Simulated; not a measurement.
# PBE against r2SCAN: FeS2, isotropic strain +1.83 %

Base system: FeS2 (space group Pa-3, No. 205; a = 5.4034 Å; non-magnetic).

(Cell as relaxed with PBE.)

Levels (PAW): PBE (420 eV, scalar-relativistic without spin-orbit coupling); r2SCAN (500 eV, no spin-orbit coupling).

Each level relaxes its own structure.

| base | PBE | r2SCAN |
|---|---|---|
| volume per atom | 13.15 Å³ | 13.14 Å³ |
| lattice parameter a | 5.403 Å | 5.403 Å |

The change: the cell is scaled by 1.0183 in all directions, atoms relaxed at fixed cell.

| quantity | PBE | r2SCAN |
|---|---|---|
| pressure | -7.50 GPa | (withheld) |
| energy relative to the base (free energy F) | +18 meV/atom | (withheld) |

Problem. Predict the r2SCAN column.

Solution. 
- pressure, r2SCAN: -7.38 GPa
- energy relative to the base (free energy F), r2SCAN: +18 meV/atom

PBE's pressure lies 0.12 GPa below r2SCAN's; the two agree on the energy relative to the base. Neither level is exact; r2SCAN is the comparison here, not a measurement.

Whether these cells are dynamically stable was not tested. Seeded moments were not kept for the base. The final runs are not spin-polarised.
